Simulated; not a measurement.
## A computed series for TiB2: point defects

Start from a 9-atom supercell of TiB2 (space group P6/mmm, No. 191) at its relaxed geometry.

```xyz
9
Lattice="4.5259 -2.6130 0.0000 0.0000 5.2261 0.0000 4.5259 2.6130 3.1849" Properties=species:S:1:pos:R:3 pbc="T T T"
Ti     0.0000     0.0000     0.0000
Ti     3.0173     0.0000     0.0000
Ti     1.5086     2.6130     0.0000
B      4.5259     4.3551     1.5925
B      3.0173     1.7420     1.5925
B      6.0346     1.7420     1.5925
B      6.0346     3.4841     1.5925
B      4.5259     0.8710     1.5925
B      3.0173     3.4841     1.5925
```

One neutral defect a cell, atoms relaxed at fixed cell.

Method: PBEsol, no spin-orbit coupling, earlier PAW set.

```json
[
 {"case": "perfect supercell", "largest displacement of a host atom from its site in the perfect cell": "–", "pressure": "0.0 GPa"},
 {"case": "Ti vacancy, symmetric start", "largest displacement of a host atom from its site in the perfect cell": "0.00 Å", "pressure": "-4.6 GPa"},
 {"case": "B interstitial (started 1.53 Å from the nearest host atom), symmetric start", "largest displacement of a host atom from its site in the perfect cell": "0.33 Å", "pressure": "33.3 GPa"},
 {"case": "H interstitial (started 1.59 Å from the nearest host atom)", "largest displacement of a host atom from its site in the perfect cell": "0.04 Å", "pressure": "7.3 GPa"},
 {"case": "B vacancy", "largest displacement of a host atom from its site in the perfect cell": "0.06 Å", "pressure": "-0.7 GPa"},
 {"case": "Ti interstitial (started 1.59 Å from the nearest host atom)", "largest displacement of a host atom from its site in the perfect cell": "(withheld)", "pressure": "(withheld)"}
]
```

Question: What belongs in the blanks?

Answer: 
- Ti interstitial (started 1.59 Å from the nearest host atom), largest displacement of a host atom from its site in the perfect cell: 0.91 Å
- Ti interstitial (started 1.59 Å from the nearest host atom), pressure: 75.4 GPa

The cell is small, so the values are those of an ordered compound at a high defect concentration; dilute-limit values will differ. The mesh was chosen for an insulator and is coarse for the gapless case. Defects with a symmetric start kept the site's symmetry and may sit on a saddle; the others started slightly shaken. The final runs are not spin-polarised.
